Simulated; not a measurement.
System: Ca2ZnN2 (I4/mmm, No. 139). Method: r²SCAN-D4 (PAW).

Settings: plane-wave cutoff 500 eV, 16×16×16 k mesh, gaussian smearing 0.02 eV, scalar-relativistic PAW data made under PBE.

Computed at the level's own relaxed cell.

Give the computed volume per atom, equilibrium lattice constant a, lattice parameter c and band gap.


volume per atom: 15.80 Å³/atom
equilibrium lattice constant a: 3.558 Å
lattice parameter c: 12.480 Å
band gap: 0.99 eV (on the SCF k mesh)

Measured, for comparison: band gap 1.6 eV (temperature not stated, not corrected to a static lattice; as tabulated in Kumar and Gautam (2023), arXiv:2209.12458). Computed (rounded) less measured: band gap -0.61 eV.
